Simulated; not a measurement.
```xyz
28
Lattice="4.0642 0.0000 0.0000 0.0000 4.0642 0.0000 0.0000 0.0000 39.2998" Properties=species:S:1:pos:R:3 pbc="T T T"
Ga     0.0000     0.0000     0.0194
P      2.0321     0.0000     1.3473
Ga     2.0321     2.0321     2.6746
P      0.0000     2.0321     3.9991
Ga     0.0000     0.0000     5.3238
P      2.0321     0.0000     6.6486
Ga     2.0321     2.0321     7.9731
P      0.0000     2.0321     9.3004
Ga     0.0000     0.0000    10.6282
As     2.0321     0.0000    12.0611
Ga     2.0321     2.0321    13.4933
As     0.0000     2.0321    14.9288
Ga     0.0000     0.0000    16.3642
As     2.0321     0.0000    17.7994
Ga     2.0321     2.0321    19.2346
As     0.0000     2.0321    20.6694
Ga     0.0000     0.0000    22.1043
As     2.0321     0.0000    23.5390
Ga     2.0321     2.0321    24.9737
As     0.0000     2.0321    26.4084
Ga     0.0000     0.0000    27.8432
As     2.0321     0.0000    29.2780
Ga     2.0321     2.0321    30.7129
As     0.0000     2.0321    32.1481
Ga     0.0000     0.0000    33.5833
As     2.0321     0.0000    35.0187
Ga     2.0321     2.0321    36.4542
As     0.0000     2.0321    37.8864
```

Levels used, each named beside its values: PBE (plane waves to 420 eV, PAW); HSE06 (plane waves to 420 eV, PAW). Geometries and values that name no level are of the first. No spin–orbit coupling; PBE gaps are too small against experiment. Its k-point mesh 8×8×1, Fermi–Dirac width 0.01 eV. HSE06 ran on meshes of its own (5×5×4); its edges and gaps are taken over the mesh and over extra points off it, mostly where PBE has its edges.

Q: This cell holds two materials in layers. Name them, and give its gap and band alignment.

A: A (001) superlattice of 4 double layers of GaP and 10 of GaAs (both in the zinc blende type), in-plane lattice that of GaAs; the cell holds Ga14P4As10. Offsets are the edge of GaAs less that of GaP.
- strain of bulk GaP held on this lattice, in plane and along the normal: +4.38 %, then -3.78 %
- PBE gap of the superlattice over the mesh and listed points off it: 0.36 eV
- valence offset, GaAs less GaP (PBE): +0.11 eV
- conduction offset, GaAs less GaP (PBE): -0.64 eV
- alignment (PBE): type I (straddling)
- valence offset, GaAs less GaP (HSE06 edges on the PBE line-up): +0.12 eV
- conduction offset, GaAs less GaP (HSE06 edges on the PBE line-up): -0.56 eV
- alignment (HSE06 edges on the PBE line-up): type I (straddling)
